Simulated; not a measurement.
A geometry from early in the relaxation of the (111) surface of fcc Pt, one row in 4 of the top plane missing (bottom of the slab: a bare face, its two planes held).

```
CELL_PARAMETERS angstrom
      2.80721     0.00000     0.00000
     -5.61443     9.72447     0.00000
      0.00000     0.00000    27.50000
ATOMIC_POSITIONS crystal
  Pt 0.33333 0.91667 0.29163
  Pt 0.33333 0.16667 0.29163
  Pt 0.33333 0.41667 0.29163
  Pt 0.33333 0.66667 0.29163
  Pt 0.66667 0.83333 0.37498
  Pt 0.66667 0.08333 0.37498
  Pt 0.66667 0.33333 0.37498
  Pt 0.66667 0.58333 0.37498
  Pt 0.00000 0.75000 0.45833
  Pt 0.00000 0.00000 0.45833
  Pt 0.00000 0.25000 0.45833
  Pt 0.00000 0.50000 0.45833
  Pt 0.33333 0.66667 0.54167
  Pt 0.33333 0.91667 0.54167
  Pt 0.33333 0.16667 0.54167
  Pt 0.33333 0.41667 0.54167
  Pt 0.66667 0.58333 0.62502
  Pt 0.66667 0.83333 0.62502
  Pt 0.66667 0.08333 0.62502
  Pt 0.66667 0.33333 0.62502
  Pt 0.00000 0.75000 0.70837
  Pt 0.00000 0.00000 0.70837
  Pt 0.00000 0.25000 0.70837
```

Set-up: 23 atoms, 11.5 Å thick at the start; mesh 15x4x1; 0.1 eV smearing; dipole correction on; one frame; no symmetry held; no spin, no spin-orbit, no U.

**Question.** Which of the free atoms feel forces over three tenths of the largest in PBE, and what are they? Held atoms (counted from 1): 1, 2, 3, 4, 5, 6, 7, 8.

**Answer.** 

```json
[
 {"atom": "Pt23", "Fx (eV/Å)": "0.00", "Fy": "-0.75", "Fz": "-0.66"},
 {"atom": "Pt21", "Fx (eV/Å)": "0.00", "Fy": "0.60", "Fz": "-0.71"},
 {"atom": "Pt20", "Fx (eV/Å)": "0.00", "Fy": "0.57", "Fz": "0.65"},
 {"atom": "Pt17", "Fx (eV/Å)": "0.00", "Fy": "-0.17", "Fz": "0.68"},
 {"atom": "Pt18", "Fx (eV/Å)": "0.00", "Fy": "-0.36", "Fz": "-0.04"}
]
```
